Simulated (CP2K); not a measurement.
Input and output of a self-consistent single point for KCl (I4mm, 2 atoms in the cell) (CP2K)

Level of theory: CP2K 2026.2 with PBE, GPW, DZVP-MOLOPT-SR-GTH basis, GTH-PBE potentials (GTH_POTENTIALS).

The input file:

```
&GLOBAL
  PROJECT scf
  RUN_TYPE ENERGY_FORCE
  PRINT_LEVEL MEDIUM
&END GLOBAL
&FORCE_EVAL
  METHOD Quickstep
  STRESS_TENSOR ANALYTICAL
  &DFT
    BASIS_SET_FILE_NAME BASIS_MOLOPT
    POTENTIAL_FILE_NAME GTH_POTENTIALS
    &QS
      METHOD GPW
      EPS_DEFAULT 1E-10
    &END QS
    &MGRID
      CUTOFF 500
      REL_CUTOFF 50
      NGRIDS 5
    &END MGRID
    &SCF
      SCF_GUESS ATOMIC
      EPS_SCF 1E-6
      MAX_SCF 100
      ADDED_MOS 4
      &DIAGONALIZATION
        ALGORITHM STANDARD
      &END DIAGONALIZATION
      &MIXING
        METHOD BROYDEN_MIXING
        ALPHA 0.3
        NBUFFER 10
        BETA 1.5
      &END MIXING
      &SMEAR ON
        METHOD FERMI_DIRAC
        ELECTRONIC_TEMPERATURE [K] 232.09
      &END SMEAR
    &END SCF
    &KPOINTS
      SCHEME MONKHORST-PACK 3 3 3
    &END KPOINTS
    &XC
      &XC_FUNCTIONAL PBE
      &END XC_FUNCTIONAL
    &END XC
    &PRINT
      &MO
        EIGENVALUES T
        OCCUPATION_NUMBERS T
        NDIGITS 8
        FILENAME mo
        &EACH
          QS_SCF 0
        &END EACH
        ADD_LAST NUMERIC
      &END MO
      &MULLIKEN ON
      &END MULLIKEN
    &END PRINT
  &END DFT
  &SUBSYS
    &CELL
      ABC 4.43435900 4.43435828 4.43435873
      ALPHA_BETA_GAMMA 60.00000474 60.00000544 60.00000208
      PERIODIC XYZ
    &END CELL
    &COORD
      SCALED
      K        0.00797300     0.00797300    -0.00797300
      Cl       0.50000000     0.50000000     0.50000000
    &END COORD
    &KIND K
      BASIS_SET DZVP-MOLOPT-SR-GTH-q9
      POTENTIAL GTH-PBE-q9
    &END KIND
    &KIND Cl
      BASIS_SET DZVP-MOLOPT-SR-GTH-q7
      POTENTIAL GTH-PBE-q7
    &END KIND
  &END SUBSYS
  &PRINT
    &FORCES ON
    &END FORCES
    &STRESS_TENSOR ON
    &END STRESS_TENSOR
  &END PRINT
&END FORCE_EVAL
```

Output, abridged:

```
 GLOBAL| Method name                                                        CP2K
 GLOBAL| Project name                                                        scf
 GLOBAL| Run type                                                   ENERGY_FORCE

 CELL| Volume [angstrom^3]:                                            61.656305
 CELL| Vector a [angstrom]:       4.434     0.000     0.000   |a| =     4.434359
 CELL| Vector b [angstrom]:       2.217     3.840     0.000   |b| =     4.434358
 CELL| Vector c [angstrom]:       2.217     1.280     3.621   |c| =     4.434359
 CELL| Angle (b,c), alpha [degree]:                                    60.000005
 CELL| Angle (a,c), beta  [degree]:                                    60.000005
 CELL| Angle (a,b), gamma [degree]:                                    60.000002
 CELL| Numerically orthorhombic:                                              NO
 CELL| Periodicity                                                           XYZ

 DFT| Spin restricted Kohn-Sham (RKS) calculation                            RKS
 DFT| Multiplicity                                                             1
 DFT| Number of spin states                                                    1
 DFT| Charge                                                                   0
 DFT| XC density smoothing                                                  NONE
 DFT| XC derivatives                                                          PW

 QS| Method:                                                                 GPW
 QS| Density plane wave grid type                        NON-SPHERICAL FULLSPACE
 QS| Number of grid levels:                                                    5
 QS| Density cutoff [a.u.]:                                                250.0
 QS| Multi grid cutoff [a.u.]: 1) grid level                               250.0
   [... lines left out ...]
 BRILLOUIN| Wavefunction type                                            COMPLEX
 BRILLOUIN| List of Kpoints [2 Pi/Bohr]                                       14
 BRILLOUIN| Number           Weight            X              Y              Z
 BRILLOUIN|     1           0.07407       -0.33333       -0.33333       -0.33333
 BRILLOUIN|     2           0.07407       -0.33333       -0.33333        0.00000
 BRILLOUIN|     3           0.07407       -0.33333       -0.33333        0.33333
   [... 11 lines left out ...]
 *******************************************************************************

 Extrapolation method: initial_guess

 Re-scaling the density matrix to get the right number of electrons
                  # Electrons              Trace(P)               Scaling factor
                           16                16.000                        1.000

 Number of electrons:                                                         16
 Number of occupied orbitals:                                                  8
 Number of molecular orbitals:                                                12

 Number of orbital functions:                                                 27
 Number of independent orbital functions:                                     27
 SCF WAVEFUNCTION OPTIMIZATION

  Step     Update method      Time    Convergence         Total energy    Change
     1 NoMix/Diag. 0.30E+00      -     2.02146730       -43.3577915967 -4.34E+01
     2 Broy./Diag. 0.30E+00      -     0.02158889       -42.8125929080  5.45E-01
     3 Broy./Diag. 0.30E+00      -     0.08836120       -43.1351692706 -3.23E-01
     4 Broy./Diag. 0.30E+00      -     0.00938016       -43.3910056200 -2.56E-01
     5 Broy./Diag. 0.30E+00      -     0.00875652       -43.3748491546  1.62E-02
     6 Broy./Diag. 0.30E+00      -     0.00220772       -43.3817170570 -6.87E-03
     7 Broy./Diag. 0.30E+00      -     0.00079966       -43.3725401042  9.18E-03
   [... 3 lines left out ...]
    11 Broy./Diag. 0.30E+00      -     0.00000687       -43.3725537749  4.08E-05
    12 Broy./Diag. 0.30E+00      -     0.00001537       -43.3724947165  5.91E-05
    13 Broy./Diag. 0.30E+00      -     0.00000142       -43.3724815736  1.31E-05
    14 Broy./Diag. 0.30E+00      -     0.00000163       -43.3724866736 -5.10E-06
    15 Broy./Diag. 0.30E+00      -     0.00000014       -43.3724869333 -2.60E-07
  *** SCF run converged in    15 steps ***

  Electronic density on regular grids:        -16.0000000000       -0.0000000000
  Core density on regular grids:               15.9999999989       -0.0000000011
  Total charge density on r-space grids:       -0.0000000012
  Total charge density g-space grids:          -0.0000000012

  Overlap energy of the core charge distribution:               0.00000000000000
  Self energy of the core charge distribution:                -90.83796313157626
  Core Hamiltonian energy:                                     21.34722724958323
  Hartree energy:                                              33.44780731297880
  Exchange-correlation energy:                                 -7.32955836426875
  Electronic entropic energy:                                  -0.00000000000000
  Fermi energy:                                                 0.14467061458253

  Total energy:                                               -43.37248693328299
  Total energy (extrapolated to T->0):                        -43.37248693328299

                     Mulliken Population Analysis

 #  Atom  Element  Kind  Atomic population                           Net charge
       1     K        1          8.431322                              0.568678
       2     Cl       2          7.568678                             -0.568678
 # Total charge                             16.000000                 -0.000000

 ENERGY| Total FORCE_EVAL ( QS ) energy [hartree]            -43.372487891875636

 FORCES| Atomic forces [hartree/bohr]
 FORCES|   Atom     x               y               z               |f|
 FORCES|      1 -1.03347267E-03 -5.96687035E-04  8.43823412E-04   1.46155367E-03
 FORCES|      2  1.03387910E-03  5.96921665E-04 -8.44193788E-04   1.46215068E-03
 FORCES| Sum     4.06427671E-07  2.34630270E-07 -3.70376108E-07
 FORCES| Total atomic force                                       5.97840511E-07

 STRESS| Analytical stress tensor [bar]
 STRESS|                        x                   y                   z
 STRESS|      x        1.20020995015E+04   2.09157532050E+02  -2.95747987377E+02
 STRESS|      y        2.09157532050E+02   1.17608256459E+04  -1.70655660748E+02
 STRESS|      z       -2.95747987377E+02  -1.70655660748E+02   1.18816528663E+04
 STRESS| 1/3 Trace                                             1.18815260046E+04
```

The run converged in 15 iterations.

The starting cell has typed, rounded lattice constants, without a prior relaxation at this level. Its lattice was rescaled by up to half a per cent. One atom was moved a little off its site on purpose. Values carry the incompleteness of an atom-centred basis.
